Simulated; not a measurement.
The starting structures come from a database of crystals and need not be the phases stable at ambient conditions.

Where the default PAW files enter, the runs use the earlier of the program's two default sets.

```yaml
crystal:
  lattice:
    - [1.45964, 0.84272, 4.75091]
    - [-1.45964, 0.84272, 4.75091]
    - [0.00000, -1.68544, 4.75091]
  atoms:
    - { symbol: Li, position: [0.00000, 0.00000, 0.00000] }
    - { symbol: Cr, position: [0.50000, 0.50000, 0.50000] }
    - { symbol: O, position: [0.24188, 0.24188, 0.24188] }
    - { symbol: O, position: [0.75812, 0.75812, 0.75812] }
```

Space group of this cell: R-3m. The cell is taken as given; by PBE its mean pressure is 4.2 GPa.

Signs of the converged moments (0: under 0.4 μB), in the order of the atoms: 0 + 0 0.

Imposed collinear ferromagnetic reference state. Couplings at constrained moments on a 10×10×10 mesh. Fermi-Dirac width 0.05 eV. Tables hold the largest couplings alone.

J is given for unit vectors with both (i,j) and (j,i) in the sum; positive is ferromagnetic.

State the site moments and the largest exchange couplings according to PBE run with an electronic-structure code.

Moments (μB, in spheres of 0.41 times each site's shortest bond): Cr2 2.40.

```json
[
 {"site": "Cr2", "partner": "Cr2", "distance (Å)": "2.92", "neighbours": "6", "J (meV)": "-11.9"},
 {"site": "Cr2", "partner": "Cr2", "distance (Å)": "5.84", "neighbours": "6", "J (meV)": "-0.41"}
]
```

What do the couplings say of the ground state?

This order is not the lowest of its own couplings; among the points of the mesh they favour q = (0.000, 0.300, -0.300) (reciprocal vectors of this cell); the best wavevector may lie between mesh points.
